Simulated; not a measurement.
A computed series for AlP: response to strain

Take AlP in the zinc blende structure (space group F-43m, No. 216; a = 5.4786 Å) as the base. Axes: x, y, z lie along the cube axes.

Strains are applied to the cell and any free atomic positions relax; under biaxial strain the out-of-plane vector relaxes too; under stress the whole cell relaxes.

Level of theory: r2SCAN, no spin-orbit coupling.

```tsv
change	smallest direct gap	volume per atom	band gap
base	3.91 eV	20.56 Å³	1.93 eV
biaxial strain +0.44 %, plane normal [001], relaxed out of plane	3.84 eV	20.65 Å³	1.87 eV
biaxial strain +2.49 %, plane normal [001], relaxed out of plane	?	?	1.65 eV
biaxial strain +3.10 %, plane normal [001], relaxed out of plane	3.43 eV	21.16 Å³	1.59 eV
biaxial strain −0.70 %, plane normal [110], relaxed out of plane	3.94 eV	20.36 Å³	1.84 eV
biaxial strain +0.40 %, plane normal [110], relaxed out of plane	3.82 eV	20.67 Å³	?
uniaxial strain ε_xx = −0.62 %	3.94 eV	20.43 Å³	1.87 eV
uniaxial strain ε_yy = +5.44 %	3.30 eV	21.67 Å³	1.83 eV
uniaxial stress, 8 GPa compression along x	3.05 eV	19.73 Å³	?
uniaxial stress, 1 GPa compression along x	3.89 eV	20.48 Å³	1.82 eV
```

What belongs in the blanks?


- biaxial strain +2.49 %, plane normal [001], relaxed out of plane, smallest direct gap: 3.52 eV
- biaxial strain +2.49 %, plane normal [001], relaxed out of plane, volume per atom: 21.05 Å³
- biaxial strain +0.40 %, plane normal [110], relaxed out of plane, band gap: 1.90 eV
- uniaxial stress, 8 GPa compression along x, band gap: 0.90 eV

A biaxial case was relaxed in a doubled cell and then solved in the primitive one. Beyond what the load breaks, stability against distortions was not tested.
